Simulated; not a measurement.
Fluorite LaH2

All values below come from r²SCAN+rVV10 (PAW).

Run with plane-wave cutoff 500 eV, 12×12×12 k mesh, Fermi–Dirac smearing 0.05 eV, scalar-relativistic PAW data made under PBE.

Cell (relaxed at this level):

```xyz
3
Lattice="0.0000 2.8237 2.8237 2.8237 0.0000 2.8237 2.8237 2.8237 0.0000" Properties=species:S:1:pos:R:3 pbc="T T T"
La     0.0000     0.0000     0.0000
H      4.2355     4.2355     4.2355
H      1.4118     1.4118     1.4118
```

```yaml
band_gap: none
```

Note: the relaxation could not lower the start's symmetry, so the cell can be a saddle point above a distorted one.

Spin–orbit coupling is not included.

Computed values are for the static lattice.
